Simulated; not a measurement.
**Ru (model structure, started from the fcc type, Fm-3m, No. 225, 1 atom in the cell)**

All values below come from LDA (plane waves, PAW).

Numerical settings: plane-wave cutoff 520 eV, 24×24×24 k mesh, Fermi–Dirac smearing 0.05 eV, no spin polarisation, scalar-relativistic PAW data made under PBE.

Cell (relaxed at this level):

Space group Fm-3m (No. 225); a = b = c = 3.7462 Å, α = β = γ = 90.00°

```
atom  site  symmetry       x       y       z
----  ----  --------  ------  ------  ------
Ru      4a      m-3m  0.0000  0.0000  0.0000
```
(The calculation used a cell of 1 atom; values per cell refer to that cell.)

```yaml
band_gap: zero (no gap)
bulk modulus B0: 361 GPa
```

Note: the bulk modulus is −V dP/dV from two relaxed cells at ±2 % in volume; the relaxation could raise the start's symmetry but not lower it, so the cell can be a saddle point.

Spin–orbit coupling is not included.

A model structure was made by putting elements into a prototype or built by hand; it is no filed structure, need not be a known phase, and can be a saddle point held by its symmetry.

The program is a quantum-chemistry and plane-wave code.
